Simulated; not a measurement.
The parent structure is a 15-atom supercell of LaAlO3 in the cubic perovskite structure (space group Pm-3m, No. 221) at its relaxed geometry.

```xyz
15
Lattice="3.7869 -3.7869 -3.7869 0.0000 3.7869 -3.7869 3.7869 0.0000 3.7869" Properties=species:S:1:pos:R:3 pbc="T T T"
La     0.0000     0.0000     0.0000
La     3.7869     0.0000    -3.7869
La     3.7869     0.0000     0.0000
Al     5.6804    -1.8935    -1.8935
Al     1.8935    -1.8935    -1.8935
Al     1.8935     1.8935    -1.8935
O      3.7869    -1.8935    -1.8935
O      3.7869     1.8935    -1.8935
O      0.0000     1.8935    -1.8935
O      1.8935     1.8935     0.0000
O      5.6804    -1.8935     0.0000
O      1.8935     1.8935    -3.7869
O      1.8935     0.0000     1.8935
O      5.6804     0.0000    -1.8935
O      1.8935     0.0000    -1.8935
```

Level of theory: r2SCAN (plane waves to 500 eV, PAW, no spin-orbit coupling).

Before the change:

Pressure: 0.0 GPa

The change: one La atom is replaced by O, atoms relaxed at fixed cell, starting from a slightly rattled geometry.

Question: What happens to the pressure?

Answer: The pressure goes from zero to -2.0 GPa.

Question: Predict the new largest displacement of a host atom from its site in the perfect cell.

Answer: The largest displacement of a host atom from its site in the perfect cell amounts to 0.20 Å.

Question: What happens to the shift of the substituted atom off its lattice site?

Answer: The shift of the substituted atom off its lattice site amounts to 0.54 Å.

Other magnetic orders, which the real material may have, were not ruled out. The cell is small, so the values are those of an ordered compound at a high defect concentration; dilute-limit values will differ. The mesh was chosen for an insulator and is coarse for the gapless case. Many cubic perovskites are stable only at high temperature; tilts and polar distortions were not tested. The defect cell is spin-polarised and ends with 5.0 μB.

The program is an electronic-structure code.
